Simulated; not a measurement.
BeF₂ (P3₁21, No. 152) was calculated with G0W0@PBEsol (plane waves, hard PAW, contour deformation, complete-basis limit).

Run with largest k mesh 6×6×4 (not extrapolated in the mesh).

Cell (measured lattice):

```yaml
crystal:
  lattice:
    - [2.36950, -4.10409, 0.00000]
    - [2.36950, 4.10409, 0.00000]
    - [0.00000, 0.00000, 5.18750]
  atoms:
    - { symbol: Be, position: [0.47000, 0.00000, 0.33333] }
    - { symbol: Be, position: [0.00000, 0.47000, 0.66667] }
    - { symbol: Be, position: [0.53000, 0.53000, 0.00000] }
    - { symbol: F, position: [0.41640, 0.26710, 0.21312] }
    - { symbol: F, position: [0.73290, 0.14930, 0.54645] }
    - { symbol: F, position: [0.85070, 0.58360, 0.87979] }
    - { symbol: F, position: [0.26710, 0.41640, 0.78688] }
    - { symbol: F, position: [0.14930, 0.73290, 0.45355] }
    - { symbol: F, position: [0.58360, 0.85070, 0.12021] }
```

Q: Predict the band gap.

A: 
- band gap: 13.61 eV (indirect)

Note: cell and atoms aren't relaxed at this level; the gap holds a correction of +0.73 eV to the complete basis.

It cost around 7 core-hours (rough) of CPU time.
